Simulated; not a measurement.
H on the 1x1 (111) surface of fcc Ag, one in a 1x1 cell, energies for each (7.5 Å²). Energies are against ½ H2(g), without zero-point or thermal terms; each row is named by its start.

Computed with PBE (plane waves to 420 eV, PAW).

Model: slab of 4 Ag atoms (four layers), 7.1 Å thick at the start under the adsorbate (thin: gaps and levels are the slab's own), 12x12x1 mesh, Fermi-Dirac 0.1 eV, dipole correction, 2 atoms held, the rest relaxed; each run with such symmetry as its start has; no spin, no spin-orbit, no U, no dispersion correction.

A negative adsorption energy means that the adsorbate is more stable on the surface than in its reference. Heights count from the host atoms within 0.3 Å of the top one.

```
starting site                           E_ads (eV)  height (Å)  nearest host atom (Å)  bonded to  Δ work function (eV)  lateral drift (Å)
--------------------------------------  ----------  ----------  ---------------------  ---------  --------------------  -----------------
top Ag                                  (withheld)        1.64                Ag 1.64         Ag            (withheld)                0.0
hollow Ag-Ag-Ag over Ag at depth 2.4 Å        0.27        0.81                Ag 1.88       3 Ag                  0.50                0.0
hollow Ag-Ag-Ag over Ag at depth 4.7 Å        0.26        0.80                Ag 1.87       3 Ag                  0.47                0.0
bridge Ag-Ag (span 2.9 Å)               (withheld)        1.03                Ag 1.79       2 Ag                  0.88                0.0
```

Question: What belongs in the gaps?

Answer: 
- top Ag, E_ads (eV): 1.07
- top Ag, Δ work function (eV): 1.26
- bridge Ag-Ag (span 2.9 Å), E_ads (eV): 0.46
